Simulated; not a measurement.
Where the default PAW files enter, the runs use the earlier of the program's two default sets.

Here is the system:

```xyz
4
Lattice="3.1889 0.0000 0.0000 0.0000 5.1924 0.0000 1.5945 0.0000 2.7617" Properties=species:S:1:pos:R:3 pbc="T T T"
Ga     3.1889     2.6010     1.8411
Ga     1.5945     0.0048     0.9206
N      3.1889     0.6443     1.8411
N      1.5945     3.2404     0.9206
```

Space group of this cell: P6_3mc, wurtzite. The cell is taken as given; by r2SCAN its mean pressure is -1.0 GPa.

Computed with r2SCAN (plane waves, PAW).

The current runs along the normal of the first two printed vectors; no spin-orbit coupling. Scaled by the factor s: both lengths across the current (ions clamped). Meshes 12×6×12 and 10×6 across the current in all rows.

| s | mean pressure (GPa) | slowest mid-gap decay constant κ (1/Å) |
|---|---|---|
| 0.98 | 7.5 | 0.181 |
| 1.00 | -1.0 | 0.164 |
| 1.02 | -7.9 | ? |

Take the slope of the slowest mid-gap decay constant κ against ln s from the two given rows, extrapolate to s = 1.02, and say what the run there gives.

Slope = (0.181 − 0.164) / ln 0.98 = -0.841 1/Å. The line gives 0.164 + (-0.841) × ln 1.02 = 0.147 1/Å. The run gives 0.145 1/Å, close to the line; the small difference left is comparable to the rounding of the rows, so it shows no clear curvature.
